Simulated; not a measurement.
## Na_Zn (spinel ZnGa2O4 host)

Level of theory: PBE, PAW (plane waves to 420 eV). A 1×1×1 supercell of 56 sites was used; the energies come from a 2×2×2 Γ-centred sampling of its zone. Site at the start: the Zn site. Energies of charged states are corrected for periodic images (point charge plus alignment at distant sites). Dielectric constants: PBE linear response of the host. These values are not converged in cell size to better than tenths of an eV.  Spin–orbit coupling is left out. Each state is the lowest found from its start.

```csv
charge,moment (μB),point group,largest move off a lattice site (Å),image correction with alignment (eV)
+1†,not spin-polarised,–,0.15,-0.13
0†,1.0,–,0.14,0.00
−1,not spin-polarised,Td,0.13,0.22
```

† Not settled in this cell, so no level is given: charge +1: a level filled in part, no spin-polarised start tried, level within 0.1 eV of a band edge or past it; charge 0: a level filled in part.

Point groups are those of the whole cell at tolerances of 0.03 and 0.1 Å ("near" where only the looser one holds); none is given for unsettled states.

Flagged in the runs: a doubtful potential alignment, a host whose relaxation on this sampling wasn't shown to rest.

All states together cost roughly 90 core-minutes.
